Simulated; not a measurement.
KTaO₃ under load (space group Pm-3m), PBEsol with spin-orbit coupling, rigid bands. Condition of this run: hydrostatic pressure 5 GPa (the target of the relaxation). Band gap 2.05 eV, N_c = 1.60e19 cm⁻³ and N_v = 4.05e20 cm⁻³ at 300 K, conductivity masses of 0.443 mₑ (electrons) and 2.02 mₑ (holes). Take k_BT = 0.02585 eV.

Task: What thermal injection velocity √(2k_BT/πm) limits a ballistic channel?

Result: 8.08e6 cm/s for electrons and 3.79e6 cm/s for holes, a ratio of √(m_h/m_e) = 2.14, for dilute carriers.

Task: Find the intrinsic carrier density and the intrinsic Fermi level.

Result: n_i = √(N_c N_v) exp(−E_g/2k_BT) = 8.05e19 × exp(−39.65) = 4.9e2 cm⁻³. The level lies (k_BT/2) ln(N_v/N_c) = 42 meV from mid-gap (positive towards the conduction band). Each 0.1 eV added to the gap lowers n_i by a factor of 6.9.

Task: A film of it is 2 nm thick. Estimate the confinement energies in an infinite well.

Result: ħ²π²/(2m t²) = 0.376 eV·nm²/(m/mₑ × t²) gives 212 meV for electrons and 46.5 meV for holes, so the gap would widen to about 2.31 eV. Finite barriers and nonparabolic bands lower this, and with several valleys or bands the heaviest mass along the normal sets the lowest level, not this average.

Rigid bands with the computed gap; masses take one relaxation time for all states.
